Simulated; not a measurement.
A self-consistent single point of Cs2AgBiBr6 (Fm-3m, 10 atoms in the cell) with the unnamed code.

Method: HSE06, PAW files made with PBE (plane waves; the unnamed code).

```yaml
crystal:
  lattice:
    - [0.00000, 5.68728, 5.68728]
    - [5.68728, 0.00000, 5.68728]
    - [5.68728, 5.68728, 0.00000]
  atoms:
    - { symbol: Cs, position: [0.75000, 0.75000, 0.75000] }
    - { symbol: Cs, position: [0.25000, 0.25000, 0.25000] }
    - { symbol: Ag, position: [0.50000, 0.50000, 0.50000] }
    - { symbol: Bi, position: [0.00000, 0.00000, 0.00000] }
    - { symbol: Br, position: [0.74919, 0.25081, 0.25081] }
    - { symbol: Br, position: [0.25081, 0.74919, 0.74919] }
    - { symbol: Br, position: [0.25081, 0.74919, 0.25081] }
    - { symbol: Br, position: [0.74919, 0.25081, 0.74919] }
    - { symbol: Br, position: [0.25081, 0.25081, 0.74919] }
    - { symbol: Br, position: [0.74919, 0.74919, 0.25081] }
```

Reference input (self-consistent single point, DFT, HSE06, plane waves, PAW files made with PBE): basis.ecutwfc = 30.9 Ry; kpoints.mp_grid.grid = 2 2 2; hamiltonian.xc = hse06; hamiltonian.pseudopotentials = {kind: paw} (the program's default PAW files); scf.occupations.method = gaussian; scf.occupations.width = 0.0015 Ry. This run's input differs from it in these lines:

```diff
@@ -26,2 +26,3 @@
   occupations: { method: gaussian, width: 0.0015 Ry }
+  exx: { singularity: gygi_baldereschi }
 output:
```

Output (repeated stretches shortened):

```
   [... inner SCF lines left out ...]
SCF 1 stopped early in 7 iterations: F = -48042.052874 eV  dr2 = 9.07e-6
Functional: x = pbe(κ = 0.804, μ = 0.2195149727645171) + 0.25 (exact − pbe) at short range (hse, ω = 0.20786987370883472 Å⁻¹), c = pbe(β = 0.06672455060314922); HSE06 as pw.x's `hse` composes it (authors' and Libxc's form: `xc: wpbeh`)
Exchange kernel: α = 0.2500, screened, ω = 0.2079 Å⁻¹, Gygi–Baldereschi correction, v(0) = 1046.8468 eV·Å³, q-mesh 2×2×2, nearest image of the exchange supercell L = 16.09 Å, pair-density grid 30×30×30, without the augmentation charges, whose [...]
SCF 2 stopped early in 6 iterations: F = -48070.517165 eV  dr2 = 4.86e-6
hybrid outer 1: dexx = +2.519e-2 eV, tail = 7.99e-5 eV
Exchange kernel: α = 0.2500, screened, ω = 0.2079 Å⁻¹, Gygi–Baldereschi correction, v(0) = 1046.8468 eV·Å³, q-mesh 2×2×2, nearest image of the exchange supercell L = 16.09 Å, pair-density grid 30×30×30, without the augmentation charges, whose [...]
SCF 3 converged in 5 iterations: F = -48070.517841 eV  dr2 = 7.42e-10
hybrid outer 2: dexx = +1.293e-6 eV, tail = 4.83e-8 eV, Δε = 4.38e-3 eV (about 1.10e-4 eV left of the loop's levels), ΔF = 1.81e-3 eV/Å (tail 5.62e-4)
solve of the band table under the exchange operator …
hybrid SCF converged: 2 outer / 11 inner (+7 warm-up), last move |dexx| = 1.29e-6 eV, tail = 4.83e-8 eV
Stability not checked (fock_operator)
Free energy (F): -48070.517841 eV
Frozen-core exchange: fock
Internal energy: -48070.517841 eV  (E = F + TS)
E sigma→0 (E₀):  -48070.517841 eV
Fermi energy:    4.416693 eV
--- Forces (eV/Å), atoms counted from 1 ---
   [... lines left out ...]
  atom  10  Br     0.00000000     0.00000000     0.10279463
--- Stress (GPa, compression-positive) ---
        0.375578      -0.000000       0.000000
       -0.000000       0.375578       0.000000
        0.000000      -0.000000       0.375578
  P = ⅓ Tr σ = 0.3756 GPa (3.756 kbar)
  The stress holds the Pulay correction. Without it, at fixed plane waves, as pw.x and ABINIT print it: P = 0.3501 GPa
```

The run converged, with 18 iterations in all over 3 SCF loops. Against the reference run the pressure stays at 0.38 GPa, the largest force stays at 0.103 eV/Å and the gap on the mesh stays at 2.188 eV.

The starting cell comes from a database of computed structures (which also holds hypothetical and non-ambient phases and stackings), without a prior relaxation at this level. Its lattice was rescaled by a random factor within 2.5 % of one. Spin-orbit coupling is off. The unnamed code's pressure includes its estimate of the finite-basis (Pulay) stress.

Cost on one core of a shared machine: roughly 3 min.

Keys are those of the unnamed code.
